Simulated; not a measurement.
ZnCu2SnS4, response to strain

The parent structure is ZnCu2SnS4 (space group I-4, No. 82; a = 5.317 Å, c = 10.643 Å).

Strains are applied to the cell and any free atomic positions relax.

Method: LDA (plane waves to 420 eV, PAW, no SOC).

```csv
isotropic strain (%),band gap (eV)
-3,0.41
-2.25,0.34
-1.5,?
-0.75,0.20
0,0.14
```

Fit E_g = E₀ + Dε (ε in %) to the rows shown and predict the withheld row.

Least squares on the printed values gives E₀ = 0.14 eV, D = -90.7 meV per % of strain (largest residual 0.00 eV); this predicts 0.27 eV, and the run gives 0.27 eV, in agreement.

No phonon test of stability was made. The final runs are not spin-polarised. The zero or small gap of ZnCu2SnS4 can change with the level of theory.

The program is an electronic-structure code.
